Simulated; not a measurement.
Take TiB₂ (space group P6/mmm, No. 191; a = 3.017 Å, c = 3.185 Å) as the base.

All numbers come from PBEsol/PAW, no spin-orbit coupling.

For the base:

| Item | Result |
|---|---|
| Pressure | 0.0 GPa |

Modification: every lattice vector is shortened by 3.00 %, atoms relaxed at fixed cell.

**Question.** Estimate the effect on the pressure and energy relative to the base.

**Answer.** The pressure (mean of the normal stresses, compression positive) goes from zero to 29.2 GPa; the energy rises by 62 meV/atom.

The mesh was chosen for an insulator and is coarse for the gapless case. The cells carry an imposed strain or load. Whether these cells are dynamically stable was not tested. All final runs are without spin polarisation.
